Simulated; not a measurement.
## MoTe2: pressure series

The parent structure is MoTe2 (space group P6_3/mmc, No. 194; a = 3.4340 Å, c = 13.3294 Å; layered, stacked along the Cartesian z axis).

Cell and atoms are relaxed at each pressure.

The values are results of PBEsol-D3(BJ)/PAW, no spin-orbit coupling, not measurements.

Notes on the quantities. enthalpy: H = E + PV relative to the base's energy.

```csv
case,band gap,volume per atom,enthalpy
base,0.33 eV,22.69 Å³,–
pressure −2 GPa,0.52 eV,23.55 Å³,-0.29 eV/atom
pressure −1 GPa,0.42 eV,23.08 Å³,-0.14 eV/atom
pressure 3 GPa,0.10 eV,21.77 Å³,+0.42 eV/atom
pressure 5 GPa,zero,21.27 Å³,+0.68 eV/atom
pressure 7.5 GPa,zero,20.73 Å³,+1.01 eV/atom
pressure 10 GPa,zero,[?],+1.33 eV/atom
```

Question: Complete the table.

Answer: 
- pressure 10 GPa, volume per atom: 20.26 Å³

A case with no gap was solved on a k-mesh chosen for an insulator, which is coarse for it. Spin-orbit coupling, missing from the scalar runs, can matter with Te. Load acts through the strain it causes; cell and atoms are relaxed under it. Whether these cells are dynamically stable was not tested. Competing high-pressure phases were not computed. All final runs are without spin polarisation. A zero or small gap of MoTe2 under pressure 3 GPa, MoTe2 under pressure 5 GPa, MoTe2 under pressure 7.5 GPa and MoTe2 under pressure 10 GPa can be the functional's error rather than a property of the material.
